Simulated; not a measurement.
## SiS2 (Ibam, No. 72)

These are r²SCAN (plane waves, PAW) values and carry that method's errors.

Run with plane-wave cutoff 560 eV, 8×8×8 k mesh, Fermi–Dirac smearing 0.01 eV, scalar-relativistic PAW data made under PBE.

Cell: relaxed at this level.

```
Quantity                                                 Result
-------------------------------------------  ------------------
volume per atom                                   26.55 Å³/atom
bulk modulus B0                                        5.82 GPa
band gap                                     3.30 eV (indirect)
smallest direct gap on the k points sampled             3.61 eV
direct gap at Γ                                         4.50 eV
```

Note: the volume lies 8 % above that of the published cell; the bulk modulus comes from volumes at which shape and atoms were relaxed.

The computed numbers hold no vibrational or temperature effects.
